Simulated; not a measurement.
The reference is ScAl3 in the Cu3Au type structure (space group Pm-3m, No. 221; a = 4.1067 Å; relaxed with 0.1 eV smearing). Axes: x, y, z lie along the cube axes.

(Cell as relaxed with PBE.)

Levels (PAW): PBE (420 eV, no spin-orbit coupling); r2SCAN (500 eV, no spin-orbit coupling).

Each level relaxes its own structure.

```csv
base,PBE,r2SCAN
volume per atom,17.31 Å³,17.06 Å³
lattice parameter a,7.760 bohr,7.723 bohr
band gap,zero,zero
```

One thing is altered: biaxial strain −2.33 %, plane normal [110], relaxed out of plane (Cartesian); in-plane vectors clamped, the third vector and the atoms free.

```csv
quantity,PBE,r2SCAN
ratio −ε⊥/ε∥,0.51,0.47
energy relative to the base (free energy F),+12 meV/atom,+14 meV/atom
```

PBE's ratio −ε⊥/ε∥ lies 0.047 above r2SCAN's; PBE's energy relative to the base lies 1.2 meV/atom below r2SCAN's. Neither level is exact; r2SCAN is the comparison here, not a measurement.

Stability against distortions was not tested. All final runs are without spin polarisation.
